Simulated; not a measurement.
InTe on InTe on InTe (facing atoms over hollows or bridges; InTe a predicted or substrate-bound sheet, here free), space group P-6m2.

```yaml
crystal:
  lattice:
    - [4.31236, 0.00000, 0.00000]
    - [-2.15618, 3.73461, 0.00000]
    - [0.00000, 0.00000, 40.94000]
  atoms:
    - { symbol: Te, position: [0.66667, 0.33333, 0.22121] }
    - { symbol: In, position: [0.33333, 0.66667, 0.25554] }
    - { symbol: In, position: [0.33333, 0.66667, 0.32367] }
    - { symbol: Te, position: [0.66667, 0.33333, 0.35791] }
    - { symbol: Te, position: [0.00000, 0.00000, 0.43172] }
    - { symbol: In, position: [0.33333, 0.66667, 0.46593] }
    - { symbol: In, position: [0.33333, 0.66667, 0.53406] }
    - { symbol: Te, position: [0.00000, 0.00000, 0.56826] }
    - { symbol: Te, position: [0.66667, 0.33333, 0.64210] }
    - { symbol: In, position: [0.33333, 0.66667, 0.67634] }
    - { symbol: In, position: [0.33333, 0.66667, 0.74447] }
    - { symbol: Te, position: [0.66667, 0.33333, 0.77880] }
```

Level of theory: PBE+D3(BJ) (plane waves to 420 eV, PAW). No spin–orbit coupling; with elements this heavy it can move edges by tenths of an eV. Its k-point mesh 9×9×1, Fermi–Dirac width 0.01 eV. A dipole correction is on.

Question: List the levels next to the gap at Γ of this 1×1 cell's zone, from the top of the valence band (the table ends after a fixed count of bands, which can cut a degenerate set).

Answer: 
| band | E − E_v (eV) |
|---|---|
| v4 | -0.773 |
| v3 | -0.773 |
| v2 | -0.685 |
| v1 | -0.043 |
| c1 | 0.708 |
| c2 | 1.212 |
| c3 | 1.614 |
| c4 | 1.786 |
